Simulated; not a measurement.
# ZnS under load (space group I-4m2): band-edge transport data

Given:

```yaml
crystal:
  lattice:
    - [0.00000, 2.77375, 2.55904]
    - [2.77375, 0.00000, 2.55904]
    - [2.77375, 2.77375, 0.00000]
  atoms:
    - { symbol: Zn, position: [0.00000, 0.00000, 0.00000] }
    - { symbol: S, position: [0.25000, 0.25000, 0.25000] }
```

Computed with PBE with spin-orbit coupling, rigid bands (plane waves, PAW). Condition of this run: biaxial stress in (001) of -3 GPa (compression positive) (the target of the relaxation). Cell: cell and atoms relaxed with PBEsol, then loaded as said.

| Quantity | Value |
|---|---|
| band gap | 1.94 eV |
| electron conductivity mass (300 K, dilute) | 0.182 mₑ |
| hole conductivity mass (300 K, dilute) | 0.78 (x), 0.78 (y), 0.39 (z) mₑ |
| effective density of states N_c (300 K) | 1.9e18 cm⁻³ |
| effective density of states N_v (300 K) | 1.1e19 cm⁻³ |
| density-of-states mass, electrons | 0.177 mₑ |
| density-of-states mass, holes | 0.58 mₑ |
| Seebeck coefficient, n-type 1e19 cm⁻³, 300 K | -106 μV/K |
| Seebeck coefficient, p-type 1e19 cm⁻³, 300 K | 256 μV/K |

Rigid bands; masses and Seebeck coefficients take one relaxation time τ for all states and one kind of carrier; polarons and phonon drag are left out. Geometry: cell and atoms relaxed with PBEsol.
